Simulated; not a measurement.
Consider CaO in the rock salt structure (space group Fm-3m, No. 225; a = 4.7671 Å). Axes: x, y, z lie along the cube axes.

Calculations: PBEsol (plane waves to 420 eV, PAW, scalar-relativistic without spin-orbit coupling).

For the base:

The valence-band top at Γ is 0.00, 0.00, 0.00 eV and the shortest interatomic distance is 2.384 Å. The pressure is 0.00 GPa.

Now apply this change: the cell is stretched by 1.00 % along z with no lateral relaxation, atoms relaxed at fixed cell.

**Question.** What does the calculation give for the valence-band top at Γ after the change?

**Answer.** The valence-band top at Γ (three highest levels, from the VBM) changes from 0.00, 0.00, 0.00 eV to 0.00, 0.00, -0.03 eV.

**Question.** What happens to the pressure?

**Answer.** The pressure (mean of the normal stresses, compression positive) goes from zero to -1.10 GPa.

The levels and masses belong to the bands next to the band gap. The cells carry an imposed strain or load. Stability against distortions was not tested.

The program is a quantum-chemistry and plane-wave code.
